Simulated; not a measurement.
Base system: InSe in the beta-GaS type structure (space group P6_3/mmc, No. 194; a = 3.953 Å, c = 16.309 Å; layered, stacked along the Cartesian z axis).

Perturbation: Ga takes the place of In on all its sites, then cell and atoms are relaxed.

Levels (PAW, earlier PAW set): PBEsol-D3(BJ) (420 eV, no spin-orbit coupling); r2SCAN (500 eV, without spin-orbit coupling).

The geometry is relaxed with PBEsol-D3(BJ).

| Item | Value |
|---|---|
| PBEsol-D3(BJ) lowest conduction level above the VBM at special points | M 0.82 eV; Γ 0.93 eV; K 1.02 eV; L 1.19 eV |
| PBEsol-D3(BJ) smallest direct gap | 0.93 eV |
| PBEsol-D3(BJ) gap character | indirect, Γ → M |

With r2SCAN at the same geometry, the lowest conduction level above the VBM at special points goes from M 0.82 eV; Γ 0.93 eV; K 1.02 eV; L 1.19 eV to M 1.25 eV; Γ 1.57 eV; K 1.34 eV; L 1.59 eV; the smallest direct gap increases by 0.64 eV, from 0.93 eV to 1.57 eV; the gap character stays indirect, Γ → M.

Single points use the geometry relaxed with PBEsol-D3(BJ). Whether these cells are dynamically stable was not tested.
